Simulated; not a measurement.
A structure of O2Si (polar orthorhombic (Pca2_1) start, 48-atom cell) off equilibrium:

```
CELL_PARAMETERS angstrom
      5.06450     4.11795     4.52250
     -5.06450     4.11795    -4.52250
     -5.06450     4.11795     4.52250
ATOMIC_POSITIONS crystal
  Si 0.17477 0.52284 0.55241
  Si 0.17477 0.02284 0.05241
  Si 0.67477 0.52284 0.05241
  Si 0.67477 0.02284 0.55241
  Si 0.82523 0.52282 0.40193
  Si 0.82523 0.02282 0.90194
  Si 0.32523 0.52282 0.90194
  Si 0.32523 0.02282 0.40194
  Si 0.32525 0.27284 0.65193
  Si 0.32525 0.77284 0.15194
  Si 0.82525 0.27284 0.15193
  Si 0.82525 0.77284 0.65193
  Si 0.67475 0.77282 0.30241
  Si 0.67475 0.27282 0.80241
  Si 0.17475 0.77282 0.80241
  Si 0.17475 0.27282 0.30241
  O  0.19342 0.32257 0.50277
  O  0.19342 0.82257 0.00277
  O  0.69342 0.32257 0.00277
  O  0.69342 0.82257 0.50277
  O  0.80658 0.55381 0.62085
  O  0.80658 0.05381 0.12085
  O  0.30658 0.55381 0.12085
  O  0.30658 0.05381 0.62085
  O  0.07534 0.07257 0.87085
  O  0.07534 0.57257 0.37085
  O  0.57534 0.07257 0.37085
  O  0.57534 0.57257 0.87085
  O  0.92466 0.80381 0.25277
  O  0.92466 0.30381 0.75277
  O  0.42466 0.80381 0.75277
  O  0.42466 0.30381 0.25277
  O  0.57535 0.49186 0.45154
  O  0.57534 0.99186 0.95154
  O  0.07534 0.49186 0.95154
  O  0.07534 0.99186 0.45154
  O  0.42466 0.22311 0.83349
  O  0.42466 0.72311 0.33349
  O  0.92466 0.22311 0.33349
  O  0.92465 0.72311 0.83349
  O  0.69340 0.24186 0.58349
  O  0.69340 0.74186 0.08349
  O  0.19340 0.24186 0.08349
  O  0.19340 0.74186 0.58349
  O  0.30660 0.47311 0.70154
  O  0.30660 0.97311 0.20154
  O  0.80660 0.47311 0.20154
  O  0.80660 0.97311 0.70154
```

Level of theory: PBE (plane waves to 420 eV, PAW). Scalar-relativistic, without spin–orbit coupling. Its k-point mesh 3×3×3, Fermi–Dirac width 0.01 eV.

What forces act on the atoms (eV/Å, in the order given), and what is the pressure?


```json
[
 {"atom": "Si1", "Fx": "-0.100", "Fy": "-0.004", "Fz": "-0.002"},
 {"atom": "Si2", "Fx": "-0.100", "Fy": "-0.004", "Fz": "-0.002"},
 {"atom": "Si3", "Fx": "-0.100", "Fy": "-0.004", "Fz": "-0.002"},
 {"atom": "Si4", "Fx": "-0.100", "Fy": "-0.004", "Fz": "-0.002"},
 {"atom": "Si5", "Fx": "0.100", "Fy": "0.004", "Fz": "-0.002"},
 {"atom": "Si6", "Fx": "0.100", "Fy": "0.004", "Fz": "-0.002"},
 {"atom": "Si7", "Fx": "0.100", "Fy": "0.004", "Fz": "-0.002"},
 {"atom": "Si8", "Fx": "0.100", "Fy": "0.004", "Fz": "-0.002"},
 {"atom": "Si9", "Fx": "0.100", "Fy": "-0.004", "Fz": "-0.002"},
 {"atom": "Si10", "Fx": "0.100", "Fy": "-0.004", "Fz": "-0.002"},
 {"atom": "Si11", "Fx": "0.100", "Fy": "-0.004", "Fz": "-0.002"},
 {"atom": "Si12", "Fx": "0.100", "Fy": "-0.004", "Fz": "-0.002"},
 {"atom": "Si13", "Fx": "-0.100", "Fy": "0.004", "Fz": "-0.002"},
 {"atom": "Si14", "Fx": "-0.100", "Fy": "0.004", "Fz": "-0.002"},
 {"atom": "Si15", "Fx": "-0.100", "Fy": "0.004", "Fz": "-0.002"},
 {"atom": "Si16", "Fx": "-0.100", "Fy": "0.004", "Fz": "-0.002"},
 {"atom": "O17", "Fx": "-0.038", "Fy": "0.057", "Fz": "0.062"},
 {"atom": "O18", "Fx": "-0.038", "Fy": "0.057", "Fz": "0.062"},
 {"atom": "O19", "Fx": "-0.038", "Fy": "0.057", "Fz": "0.062"},
 {"atom": "O20", "Fx": "-0.038", "Fy": "0.057", "Fz": "0.062"},
 {"atom": "O21", "Fx": "0.038", "Fy": "-0.057", "Fz": "0.062"},
 {"atom": "O22", "Fx": "0.038", "Fy": "-0.057", "Fz": "0.062"},
 {"atom": "O23", "Fx": "0.038", "Fy": "-0.057", "Fz": "0.062"},
 {"atom": "O24", "Fx": "0.038", "Fy": "-0.057", "Fz": "0.062"},
 {"atom": "O25", "Fx": "0.038", "Fy": "0.057", "Fz": "0.062"},
 {"atom": "O26", "Fx": "0.038", "Fy": "0.057", "Fz": "0.062"},
 {"atom": "O27", "Fx": "0.038", "Fy": "0.057", "Fz": "0.062"},
 {"atom": "O28", "Fx": "0.038", "Fy": "0.057", "Fz": "0.062"},
 {"atom": "O29", "Fx": "-0.038", "Fy": "-0.057", "Fz": "0.062"},
 {"atom": "O30", "Fx": "-0.038", "Fy": "-0.057", "Fz": "0.062"},
 {"atom": "O31", "Fx": "-0.038", "Fy": "-0.057", "Fz": "0.062"},
 {"atom": "O32", "Fx": "-0.038", "Fy": "-0.057", "Fz": "0.062"},
 {"atom": "O33", "Fx": "0.037", "Fy": "0.056", "Fz": "-0.060"},
 {"atom": "O34", "Fx": "0.037", "Fy": "0.056", "Fz": "-0.060"},
 {"atom": "O35", "Fx": "0.037", "Fy": "0.056", "Fz": "-0.060"},
 {"atom": "O36", "Fx": "0.037", "Fy": "0.056", "Fz": "-0.060"},
 {"atom": "O37", "Fx": "-0.037", "Fy": "-0.056", "Fz": "-0.060"},
 {"atom": "O38", "Fx": "-0.037", "Fy": "-0.056", "Fz": "-0.060"},
 {"atom": "O39", "Fx": "-0.037", "Fy": "-0.056", "Fz": "-0.060"},
 {"atom": "O40", "Fx": "-0.037", "Fy": "-0.056", "Fz": "-0.060"},
 {"atom": "O41", "Fx": "-0.037", "Fy": "0.056", "Fz": "-0.060"},
 {"atom": "O42", "Fx": "-0.037", "Fy": "0.056", "Fz": "-0.060"},
 {"atom": "O43", "Fx": "-0.037", "Fy": "0.056", "Fz": "-0.060"},
 {"atom": "O44", "Fx": "-0.037", "Fy": "0.056", "Fz": "-0.060"},
 {"atom": "O45", "Fx": "0.037", "Fy": "-0.056", "Fz": "-0.060"},
 {"atom": "O46", "Fx": "0.037", "Fy": "-0.056", "Fz": "-0.060"},
 {"atom": "O47", "Fx": "0.037", "Fy": "-0.056", "Fz": "-0.060"},
 {"atom": "O48", "Fx": "0.037", "Fy": "-0.056", "Fz": "-0.060"}
]
```

Pressure: 0.93 GPa.
